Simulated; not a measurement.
## A computed series for Li: alloy series

The reference is Li in the bcc (W type) structure (space group Im-3m, No. 229; a = 3.477 Å).

The other end (x = 1) is K in the bcc (W type) structure (space group Im-3m, No. 229): 76.40 Å³/atom, gap zero.

K replaces a fraction x of Li; each row is one arrangement (x, atoms in the cell, starting space group or random), fully relaxed.

Computed with an electronic-structure code, r2SCAN, PAW, cutoff 500 eV, no spin-orbit coupling.

Notes on the quantities. deviation of the volume from the linear: Vegard-type) interpolation; mixing energy: to 0.01 eV only: unlike meshes or grids.

| case | deviation of the volume from the linear | mixing energy | density |
|---|---|---|---|
| base | – | – | 0.55 g/cm³ |
| x(K) = 0.25, 4 atoms, R-3m | -6.2 % | +0.18 eV/atom | 0.76 g/cm³ |
| x(K) = 0.25, 4 atoms, Cmmm | -6.0 % | +0.10 eV/atom | 0.76 g/cm³ |
| x(K) = 0.5, 4 atoms, Fd-3m | -8.4 % | +0.15 eV/atom | 0.86 g/cm³ |
| x(K) = 0.75, 4 atoms, Immm | -2.4 % | +0.09 eV/atom | 0.84 g/cm³ |

Each cell is one ordered arrangement of few atoms, which overstates ordering effects compared with a random alloy. No phonon test of stability was made. Under x(K) = 0.25, 4 atoms, Cmmm the cell changed shape so far that it is another structure.
